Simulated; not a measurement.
System: cubic perovskite PbTiO3 (cubic high-temperature phase). Method: PBEsol (plane waves, PAW).

Input file:

Input:
```yaml
crystal:
  lattice:
    - [3.9193459626, 0.0, 0.0]
    - [0.0, 3.9193459626, 0.0]
    - [0.0, 0.0, 3.9193459626]
  atoms:
    - { symbol: Ti, position: [0.5, 0.5, 0.5] }
    - { symbol: Pb, position: [0.0, 0.0, 0.0] }
    - { symbol: O, position: [0.5, 0.0, 0.5] }
    - { symbol: O, position: [0.0, 0.5, 0.5] }
    - { symbol: O, position: [0.5, 0.5, 0.0] }
basis:
  ecutwfc: 520
  ecutrho_ratio: 4
  xc_grid: 2
kpoints:
  mp_grid: { grid: [8, 8, 8] }
hamiltonian:
  xc: pbesol
  dispersion: none
  pseudopotentials: { kind: paw }
scf:
  occupations: { method: fermi_dirac, width: 0.01 }
  convergence: { dr2_threshold: 0.0000000005 }
output:
  forces: true
  stress: true
  eigenvalues: true
```

The run printed, among other lines:

```
Crystal: 5 atoms, lattice volume = 60.206 Å³
Basis set: ecut = 520 eV, 1647 PW (Γ), exchange–correlation on 60×60×60 points (8 copies of the dense FFT grid, shifted against one another)
Bands: 27, of which v1, the nominal top of the filled ones, is band 22 counted from 1 (21 counted from 0)
Symmetry: 48 space group operations
Space group: Pm-3m (ITA 221), of the structure as read, at distance tolerance 3.9e-5 Å
k-points: 35 of 512
Functional: x = pbesol(κ = 0.804, μ = 0.12345679012345678), c = pbesol(β = 0.046)
SCF iter   1: F=—  HF=-15915.559914 eV  |F-HF|=—  |Δ(HF+E_count)|=         —  Δρ=1.76e-2  dr2=1.64e-1
SCF iter   2: F=—  HF=-15915.527419 eV  |F-HF|=—  |Δ(HF+E_count)|=   3.25e-2  Δρ=4.87e-3  dr2=1.59e-2
  ...
SCF iter   7: F=—  HF=-15915.524522 eV  |F-HF|=—  |Δ(HF+E_count)|=   4.51e-9  Δρ=9.45e-7  dr2=5.41e-10
SCF iter   8: F=-15915.524522 eV  HF=-15915.524522 eV  |F-HF|=5.46e-12  |Δ(HF+E_count)|=  1.89e-10  Δρ=1.90e-7  dr2=2.68e-11
SCF 1 converged in 8 iterations: F = -15915.524522 eV  dr2 = 2.68e-11
SCF converged after 8 iterations
Free energy (F): -15915.524522 eV
Internal energy: -15915.524522 eV  (E = F + TS)
E sigma→0 (E₀):  -15915.524522 eV
Fermi energy:    11.787517 eV
--- Forces (eV/Å), atoms counted from 1 ---
  atom   1  Ti     0.00000000     0.00000000     0.00000000
  atom   2  Pb    -0.00000000     0.00000000     0.00000000
  atom   3  O      0.00000000    -0.00000000     0.00000000
  atom   4  O      0.00000000     0.00000000     0.00000000
  atom   5  O      0.00000000     0.00000000     0.00000000
--- Stress (GPa, compression-positive) ---
       -0.000333       0.000000      -0.000000
        0.000000      -0.000333       0.000000
        0.000000       0.000000      -0.000333
  P = ⅓ Tr σ = -0.0003 GPa (-0.003 kbar)
```

The PAW data were made under PBE.

Note: this is a single point with the atoms held at their cubic sites, so the cell can be a saddle point above a distorted one, though the forces vanish by symmetry.

It cost very roughly 6 core-seconds of CPU time.
